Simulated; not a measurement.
# PtSb (model structure, started from the CoSn type, P6/mmm, No. 191, 6 atoms in the cell): properties by level of theory

| level (code) | equilibrium lattice constant a (Å) | c axis length (Å) |
|---|---|---|
| LDA | 5.764 | (withheld) |
| PBE | (withheld) | (withheld) |
| PBEsol | (withheld) | 4.412 |
| PBE-D3(BJ) | 5.831 | 4.390 |
| r²SCAN | (withheld) | 4.242 |
| r²SCAN+rVV10 | 5.927 | (withheld) |

Complete the blanks.


- LDA, c axis length (Å): 4.378
- PBE, equilibrium lattice constant a (Å): 5.901
- PBE, c axis length (Å): 4.450
- PBEsol, equilibrium lattice constant a (Å): 5.799
- r²SCAN, equilibrium lattice constant a (Å): 5.973
- r²SCAN+rVV10, c axis length (Å): 4.250

The program's density-functional and Hartree–Fock values are scalar-relativistic unless marked +SOC, with PAW data made under PBE.

The crystal itself was run without spin with LDA, PBE, PBEsol, PBE-D3(BJ), r²SCAN, r²SCAN+rVV10; a magnetic state was not tried in these runs.

The computed numbers hold no vibrational or temperature effects.

A model structure was made by putting elements into a prototype or built by hand; it is no filed structure, need not be a known phase, and can be a saddle point held by its symmetry.
